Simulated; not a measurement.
# ZnF2 under a change: uniaxial strain ε_zz = +3.00 %

Start from ZnF2 in the rutile structure (space group P4_2/mnm, No. 136; a = 4.7173 Å, c = 3.1285 Å). Axes: x, y, z lie along a, b, c of the conventional cell.

It is then changed as follows: uniaxial strain ε_zz = +3.00 %, all other strain components held at zero; the atoms relax in the strained cell.

Computed with an electronic-structure code, PBEsol, PAW, cutoff 420 eV, no spin-orbit coupling. Settings: 7×7×11 k-points, 0.05 eV Fermi–Dirac smearing.

The volume per atom rises by 0.35 Å³ to 11.95 Å³ and the space group remains P4_2/mnm (No. 136). The shortest interatomic distance grows by 0.006 Å to 2.033 Å and the energy grows by 6.1 meV/atom. The pressure (mean of the normal stresses, compression positive) goes from zero to -3.56 GPa and the band gap falls by 0.088 eV (3.45 eV → 3.37 eV). The gap character stays direct at Γ and the width of the top valence band grows by 0.02 eV, from 1.21 eV to 1.23 eV. The electron mass goes from 0.40 mₑ along c, 0.44 mₑ across (at Γ) to 0.40 mₑ along z, 0.43 mₑ across (at Γ) and the valence-band top at Γ (three highest levels, from the VBM) changes from 0.00, -0.30, -0.30 eV to 0.00, -0.32, -0.32 eV. The stress (xx, yy, zz, yz, xz, xy; compression positive) is (-2.61, -2.61, -5.47, 0.00, 0.00, 0.00) GPa.

Effective masses come from finite differences of ±0.01 Å⁻¹. No phonon test of stability was made.
